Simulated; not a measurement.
Cd interstitial in zinc-blende CdTe (start: void with 4Te nearest; 216-site cell, Γ-point sampling), charge +2. These are PBE, PAW (plane waves to 420 eV) values and carry that method's errors.

- total energy of the defect cell = -1653683.9924 eV
- total energy of the perfect cell = -1645415.8274 eV
- μ(Cd) in hcp Cd, atoms added +1 = -8254.4518 eV
- Δμ(Cd), Te-rich = -0.928 eV
- valence-band maximum on the cell's zero = 6.596 eV
- image correction with alignment = 0.410 eV
- Fermi level above the maximum = 0.30 eV

**Question.** Work out the formation energy.

**Answer.** E_f = E(defect) − E(perfect) − Σ n μ + q (E_VBM + E_F) + E_corr = -8268.165 − (-8255.380) + (13.791) + (0.410) = 1.42 eV.
